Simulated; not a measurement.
Reference: AlO₃ (C2), PBEsol, rigid bands (plane waves, PAW, scalar-relativistic); axes and stresses refer to this cell.

```
AlO3
1.0
    7.44064    -1.84750     0.00617
    7.44064     1.84750     0.00617
   -0.56293     0.00000     2.88163
Al O
2 6
Cartesian
  9.91965  -0.54925   2.01443
  4.39870  -0.54925   0.87954
  9.01799  -0.47770   0.32974
  5.30036  -0.47770   2.56422
  6.88078  -1.59025   0.26110
  7.43757  -1.59025   2.63287
 11.48763  -0.54405   0.82639
  2.83072  -0.54405   2.06757
```

- hole conductivity mass = 2.0 mₑ
- band gap = 2.46 eV
- hole mass along z = 10.8 mₑ

**Question.** Change: functional PBE, cell relaxed with it. What happens to hole conductivity mass, band gap, hole mass along z?

**Answer.** hole conductivity mass drops to 1.92 mₑ; band gap decreases to 2.17 eV; hole mass along z shrinks to 9.0 mₑ.

**Question.** Change: functional r2SCAN on the same cell. What happens to hole conductivity mass, band gap, hole mass along z?

**Answer.** hole conductivity mass grows to 2.1 mₑ; band gap goes up to 2.94 eV; hole mass along z moves little, to 10.7 mₑ.

Masses are for dilute carriers at 300 K, harmonic means over directions unless an axis is named. Spin-orbit coupling is left out unless a row names it. 

Computed structure with no diffraction record at hand here (it may be known, metastable or hypothetical): AlO3 (C2).
